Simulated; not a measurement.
The starting structures come from a database of crystals and need not be the phases stable at ambient conditions.

# Evanescent states of SiHg3(SF3)2 (P-3m1, not sure to be the ambient phase, 12 atoms a cell, 18.1 Å³ an atom, -2 GPa at this level) along the normal of (100)

These are r2SCAN (plane waves, PAW) values and carry that method's errors.

The gap is the functional's own, uncorrected, and κ follows it; spin-orbit coupling is left out.

Energies count from the valence-band top; κ is the least over a 8×4 mesh across the current.

```csv
E (eV),κ (1/Å),where
0.09,0.173,off Γ
0.26,0.245,off Γ
0.42,0.290,off Γ
0.59,0.320,Γ
0.77,0.336,Γ
0.94,___,Γ
1.10,___,Γ
1.27,___,Γ
1.45,___,Γ
1.61,___,Γ
1.78,___,Γ
1.96,___,Γ
2.12,___,Γ
2.29,___,Γ
2.46,___,Γ
2.63,0.320,Γ
2.81,0.289,Γ
2.98,0.252,Γ
3.15,0.203,Γ
3.31,0.128,Γ
```

### Question
Complete the blanks.

### Answer

- 0.94, κ (1/Å): 0.349
- 1.10, κ (1/Å): 0.360
- 1.27, κ (1/Å): 0.369
- 1.45, κ (1/Å): 0.377
- 1.61, κ (1/Å): 0.382
- 1.78, κ (1/Å): 0.387
- 1.96, κ (1/Å): 0.390
- 2.12, κ (1/Å): 0.392
- 2.29, κ (1/Å): 0.372
- 2.46, κ (1/Å): 0.347
